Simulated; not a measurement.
## H on the 1x1 (10-10) surface of wurtzite ZnO (cut with top plane O + Zn), one in a 2x1 cell, started at the site 'hollow O-O-Zn-Zn-Zn'

Computed with PBE (plane waves to 420 eV, PAW).

Set-up: 33 atoms, 9.4 Å thick at the start under the adsorbate (thin: gaps and levels are the slab's own); mesh 3x4x1; 0.01 eV smearing; dipole correction on; 16 atoms held, the rest relaxed; start symmetry kept, larger cells not searched; spin-polarised, ending with about 1.0 μB a cell; orders that need a larger cell were not tried, no spin-orbit, no U, no dispersion correction. At the end it is bonded to 2 Zn. In PBE this state lies 1.90 eV over the lowest of the starts that converged ('top O').

- adsorption energy against ½ H2(g): 1.90 eV
- change of the step from the bottom to the top vacuum level, against the clean slab: 0.074 eV
- energy released by relaxation: 0.31 eV
- height of the binding atom over the mean of the host atoms within 0.3 Å of the top one: 1.079 Å
- magnetic moment of the cell: 1.00 μB
- nearest host atoms of the binding atom: Zn at 1.87 Å, Zn at 1.87 Å, O at 2.27 Å
- largest move of a host atom: 0.28 Å
- note: the adsorbate left its starting site by 0.8 Å
- cost: very roughly 17 core-minutes

A negative adsorption energy means that the adsorbate is more stable on the surface than in its reference.
